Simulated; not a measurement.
We look at the energy of configuration A over configuration B. The value is E(A) − E(B).

Cell A: a slab of Ge (diamond, Fd-3m) cut along (100), 35 atoms, square cell of 8.15 Å (66.4 Å²), symmetry Pm within 0.02 Å, 10.1 Å thick under 16 Å of vacuum, in-plane vectors held at the crystal's; planes from bottom to top: H4 | Ge4H4 | Ge4 × 4 | Ge2 × 2 | N | H2, its two faces unlike (dipole correction applied); added, foreign or displaced atoms, above the top plane and below the bottom plane and within the planes: Ge2H2N bound through each Ge to 2 Ge, the shortest bonds 2.47 Å; Ge2 bound through each Ge to 2 Ge, the shortest bonds 2.49 Å; eight times H bound to 1 Ge at 1.55 Å; spin state with PBE: no moments, k-point mesh 3×3×1.
```xyz
35
Lattice="8.1477 0.0000 0.0000 0.0000 8.1477 0.0000 0.0000 0.0000 25.7159" Properties=species:S:1:pos:R:3 pbc="T T T"
Ge     0.0307    -0.1387     9.0163
Ge     0.0254     4.0162     9.0034
Ge     4.0405    -0.1364     9.0133
Ge     4.0470     4.0194     9.0033
Ge     2.0363     0.2440    10.4035
Ge     2.0360     4.3825    10.3801
Ge     6.1089     0.2148    10.2873
Ge     6.1101     4.4014    10.2811
Ge     2.0361     2.3188    11.7626
Ge     2.0364     6.3779    11.8912
Ge     6.1096     2.3008    11.5862
Ge     6.1093     6.3780    11.8064
Ge    -0.0814     2.2648    13.0598
Ge    -0.0372     6.2845    13.3075
Ge     4.1532     2.2645    13.0598
Ge     4.1090     6.2837    13.3087
Ge    -0.1814     0.2828    14.6115
Ge    -0.2459     4.1751    14.6789
Ge     4.2535     0.2826    14.6117
Ge     4.3180     4.1743    14.6794
Ge     2.0360     1.0709    15.3459
Ge     2.0358     3.5228    15.3867
Ge     6.1100     1.1136    16.0520
Ge     6.1102     3.7414    16.4437
H      0.0848     0.5659     7.6405
H      0.0590     6.4904     8.7124
H      0.0786     4.5814     7.5640
H      0.0284     2.4700     8.8452
H      3.9870     0.5744     7.6409
H      4.0118     6.4950     8.7004
H      3.9936     4.5892     7.5656
H      4.0438     2.4739     8.8429
N      2.0353     2.2635    17.0661
H      2.8715     2.2593    17.6551
H      1.1985     2.2592    17.6542
```

Cell B: a slab of Ge (diamond, Fd-3m) cut along (100), 35 atoms, square cell of 8.15 Å (66.4 Å²), symmetry P1 within 0.02 Å, 10.8 Å thick under 15 Å of vacuum, in-plane vectors held at the crystal's; planes from bottom to top: H4 | Ge4H4 | Ge4 × 4 | Ge2 × 2 | HN | H, its two faces unlike (dipole correction applied); added, foreign or displaced atoms, above the top plane and below the bottom plane and within the planes: Ge2H2N bound through each Ge to 2 Ge, the shortest bond 2.51 Å; Ge2 bound through each Ge to 2 Ge, the shortest bonds 2.42 Å; eight times H bound to 1 Ge at 1.55 Å; spin state with PBE: no moments, k-point mesh 3×3×1.
```
CELL_PARAMETERS angstrom
      8.14771     0.00000     0.00000
      0.00000     8.14771     0.00000
      0.00000     0.00000    25.80685
ATOMIC_POSITIONS crystal
  Ge 0.99548 0.97980 0.34747
  Ge 0.99510 0.48916 0.34708
  Ge 0.49891 0.97973 0.34736
  Ge 0.49867 0.48902 0.34695
  Ge 0.24730 0.02620 0.39767
  Ge 0.24700 0.53218 0.39773
  Ge 0.74705 0.02396 0.40022
  Ge 0.74675 0.53516 0.39950
  Ge 0.24686 0.27868 0.45094
  Ge 0.24673 0.77939 0.45537
  Ge 0.74711 0.28004 0.45172
  Ge 0.74694 0.77829 0.45848
  Ge 0.99604 0.27131 0.50564
  Ge 0.00051 0.76819 0.51339
  Ge 0.49777 0.27260 0.50528
  Ge 0.49316 0.76807 0.51332
  Ge 0.01561 0.02807 0.56552
  Ge 0.02407 0.51100 0.56652
  Ge 0.48415 0.02920 0.56481
  Ge 0.47163 0.51111 0.56672
  Ge 0.25309 0.14002 0.61869
  Ge 0.24759 0.45643 0.63407
  Ge 0.74968 0.12708 0.59331
  Ge 0.74808 0.42727 0.59243
  H  0.98983 0.06636 0.29418
  H  0.99399 0.79339 0.33584
  H  0.99117 0.56127 0.29166
  H  0.99121 0.29995 0.34002
  H  0.50454 0.06666 0.29414
  H  0.50035 0.79341 0.33561
  H  0.50264 0.56134 0.29155
  H  0.50228 0.29987 0.33981
  N  0.27533 0.04240 0.68439
  H  0.19221 0.08692 0.71046
  H  0.26543 0.91740 0.68402
```

All numbers come from an electronic-structure code, plane waves with PAW, the program's default PAW set, cutoff 420 eV. The structures are at rest with PBE, within the held lattices. Neutral cells; Fermi-Dirac smearing of at most 0.05 eV in the solids, energies taken to zero width. Larger cells are relaxed from a start prepared with the learned potential CHGNet, on a coarser mesh till forces fall under 0.03 eV/Å, which some starts already meet. A dispersion term (D3(BJ), or D4 for r2SCAN) was computed beside these levels and is taken off wherever the name lacks it. Space groups of crystals are read within 0.01 Å. Nuclei at rest; no vibrational terms. No structure search was made; lower ones may exist. Both cells hold an odd number of electrons, and their final energy runs were started without moments and ended without them, though cell A's relaxation on the coarser mesh ended with a moment of 0.57 μB, so spin-polarised states may lie lower. Values are for these cell sizes and k-point meshes. Cell A has symmetry Pm within 0.02 Å and got no random move, so less symmetric positions, which may lie lower, weren't tried.

Problem. Estimate the value that PBE returns for this input.

Solution. 0.25 eV for A less B, so B lies lower.
